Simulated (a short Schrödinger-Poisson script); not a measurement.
# MOS inversion layer, ZrO2 on p-type Si(100)

Structure: MOS inversion layer, ZrO2 on p-type Si(100), at 300 K.

| layer | material | thickness (nm) | Na (cm⁻³) |
|---|---|---|---|
| 1 | ZrO2 | 11.4 | - |
| 2 | Si | 880 | 6e16 |

Constants are typed, rounded textbook-type inputs, not results; the design itself was drawn at random and stands for no fabricated device. ZrO2: permittivity 25, conduction-band edge (eV) 1.45, gap (eV) 5.7, electron mass (mₑ) 0.3. Si: permittivity 11.7, conduction-band edge (eV) 0, gap (eV) 1.124, Nv at 300 K (cm⁻³) 3.1e19.

Channel valleys (confinement mass, in-plane density-of-states mass, number): Δ2 0.916, 0.19, 2; Δ4 0.19, 0.417, 4. At the gate the conduction-band edge of layer 1 lies 1.96 eV − eVg above the Fermi level of the channel; the field vanishes at the back. Gaps are held at their typed values at every temperature. Mesh 0.03 nm at interfaces.

Solved with a short Schrödinger-Poisson script written for these runs: 1D Poisson equation in equilibrium, electrons quantum, Hartree (BenDaniel-Duke, 12 states a valley, the channel's in-plane mass for all, wave functions ending at the dielectric), parabolic valleys, classical holes, full ionisation, no traps, pinning or gate leakage.

| Vg (V) | electrons (cm⁻²) | C (μF/cm²) | Δ2 E0 (meV) | Δ2 E1 (meV) | Δ4 E0 (meV) | Δ4 E1 (meV) |
|---|---|---|---|---|---|---|
| 0.35 | 5.27e8 | 0.0828 | 262.5 | 292.8 | 290.4 | 340.7 |
| 0.4 | 3.14e9 | 0.0944 | 215.7 | 246.7 | 244.3 | 295.8 |
| 0.45 | 1.78e10 | 0.166 | 170.1 | 201.9 | 199.4 | 252.2 |
| 0.5 | 8.19e10 | 0.404 | 129.6 | 162.7 | 160.2 | 214.3 |
| 0.55 | 2.46e11 | 0.729 | 99.5 | 134.7 | 132.1 | 188.1 |
| 0.6 | 5.05e11 | 0.961 | 78.7 | 116.9 | 114.2 | 172.2 |
| 0.65 | 8.24e11 | 1.11 | 63.7 | 105.0 | 102.3 | 162.3 |
| 0.7 | 1.18e12 | 1.20 | 52.1 | 96.6 | 93.9 | 155.7 |
| 0.75 | 1.57e12 | 1.27 | 42.7 | 90.3 | 87.5 | 151.0 |
| 0.8 | 1.97e12 | 1.32 | 34.6 | 85.3 | 82.5 | 147.6 |
| 0.85 | 2.39e12 | 1.36 | 27.7 | 81.3 | 78.4 | 144.9 |
| 0.9 | 2.82e12 | 1.39 | 21.5 | 77.9 | 74.9 | 142.7 |
| 0.95 | 3.26e12 | 1.42 | 15.9 | 74.9 | 72.0 | 141.0 |
| 1 | 3.70e12 | 1.44 | 10.7 | 72.4 | 69.4 | 139.5 |
| 1.05 | 4.16e12 | 1.46 | 6.0 | 70.1 | 67.2 | 138.3 |
| 1.1 | 4.62e12 | 1.48 | 1.5 | 68.1 | 65.1 | 137.2 |
| 1.15 | 5.08e12 | 1.49 | -2.6 | 66.3 | 63.3 | 136.3 |
| 1.2 | 5.55e12 | 1.51 | -6.6 | 64.6 | 61.6 | 135.5 |
| 1.25 | 6.02e12 | 1.52 | -10.4 | 63.0 | 60.0 | 134.7 |
| 1.3 | 6.49e12 | 1.53 | -14.0 | 61.6 | 58.6 | 134.0 |
| 1.35 | 6.97e12 | 1.54 | -17.6 | 60.2 | 57.2 | 133.4 |

Subbands count from the Fermi level.
